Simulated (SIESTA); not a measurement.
SIESTA run on BaMg3 (Pmm2, 4 atoms in the cell): self-consistent single point.

Method of the run: SIESTA with LDA PW92, numerical atomic orbitals DZP, PseudoDojo LDA standard norm-conserving potentials (rewritten from UPF to PSML).

The change in words: lattice scaled by 0.98. Reference geometry:
```
CELL_PARAMETERS angstrom
      3.63340     0.00000     0.00000
      0.00000     5.19982     0.00000
      0.00000     0.00000     6.71728
ATOMIC_POSITIONS crystal
  Ba 0.00000 0.00000 0.15934
  Mg 0.50000 0.00000 0.65900
  Mg 0.50000 0.50000 0.40545
  Mg 0.00000 0.50000 0.77620
```

Reference input (self-consistent single point, DFT, LDA PW92, numerical atomic orbitals DZP, PseudoDojo LDA standard norm-conserving potentials (rewritten from UPF to PSML)): XC.functional = LDA; XC.authors = PW92; potentials = PseudoDojo LDA standard; PAO.BasisSize = DZP; PAO.EnergyShift = 0.01 Ry; MeshCutoff = 350 Ry; kgrid.MonkhorstPack = 7 5 4; OccupationFunction = MP; OccupationMPOrder = 0; ElectronicTemperature = 0.1 eV; MaxSCFIterations = 150; SCF.Mixer.Method = Pulay. This run's input differs from it in these lines:

```diff
@@ -12,5 +12,5 @@
 %block LatticeVectors
-     3.633400000    0.000000000    0.000000000
-     0.000000000    5.199816000    0.000000000
-     0.000000000    0.000000000    6.717283000
+     3.560732000    0.000000000    0.000000000
+     0.000000000    5.095820000    0.000000000
+     0.000000000    0.000000000    6.582937000
 %endblock LatticeVectors
```

The program printed (abridged):

```
        iscf     Eharris(eV)        E_KS(eV)     FreeEng(eV)     dDmax    Ef(eV) dHmax(eV)
   scf:    1    -5583.944815    -5596.946428    -5596.960064  1.562855 -3.047588  3.381209
   scf:    2    -5597.190368    -5597.075654    -5597.089158  0.059364 -3.044989  2.640056
   scf:    3    -5597.256191    -5597.183741    -5597.198460  0.129748 -3.064221  0.796651
   scf:    4    -5597.195539    -5597.192694    -5597.207003  0.040008 -3.086637  0.152370
   scf:    5    -5597.194386    -5597.193689    -5597.207915  0.010730 -3.088094  0.048912
   scf:    6    -5597.193812    -5597.193757    -5597.207969  0.001642 -3.089294  0.014100
   scf:    7    -5597.193776    -5597.193770    -5597.207981  0.001191 -3.089482  0.006205
   scf:    8    -5597.193764    -5597.193767    -5597.207983  0.000486 -3.089687  0.000746
   scf:    9    -5597.193766    -5597.193767    -5597.207983  0.000094 -3.089717  0.000555
SCF Convergence by DM+H criterion
max |DM_out - DM_in|         :     0.0000937079
max |H_out - H_in|      (eV) :     0.0005552157
SCF cycle converged after 9 iterations

Using DM_out to compute the final energy and forces

siesta: E_KS(eV) =            -5597.1938

siesta: E_KS - E_eggbox =     -5597.1938

siesta: Atomic forces (eV/Ang):
     1    0.000000   -0.000000   -0.058039
     2    0.000000    0.000000   -0.083430
     3   -0.000000    0.000000    0.142946
     4    0.000000    0.000000   -0.002261
   Tot    0.000000    0.000000   -0.000785
   Max    0.142946
   Res    0.050636    sqrt( Sum f_i^2 / 3N )
   Max    0.142946    constrained

Stress tensor Voigt[x,y,z,yz,xz,xy] (kbar):      -52.03      -24.58      -20.60       -0.00        0.00        0.00
(Free)E + p*V (eV/cell)    -5594.7921
   [... lines left out ...]
siesta: FreeEng =     -5597.207983
siesta: Cell volume =        119.446400 Ang**3
siesta:          32.40510720         32.62979743  kBar
   [... lines left out ...]
              0.324
   4  9.933   1.997   1.331  -0.239   2.014   2.015   2.007   0.320   0.208
              0.280

mulliken: Qtot =       40.000

Mulliken Atomic Populations:
Atom #   charge [q] valence [e]  Species
     1     0.776987    9.223013  Ba
     2    -0.334312   10.334312  Mg
     3    -0.509368   10.509368  Mg
     4     0.066693    9.933307  Mg
 Total    -0.000000
```

The run converged in 9 iterations. Against the reference run the free energy rises by 25.6 meV/atom, the pressure goes from 1.27 to 3.24 GPa and the largest force goes from 0.184 to 0.143 eV/Å.

The starting cell comes from a database of computed structures (which also holds hypothetical and non-ambient phases and stackings), without a prior relaxation at this level. Its lattice was rescaled by a random factor within 2.5 % of one. For this run, on top of that: lattice scaled by 0.98. Values carry the incompleteness of an atom-centred basis. With a pressure of about 3 GPa the cell is away from its equilibrium volume at this level.
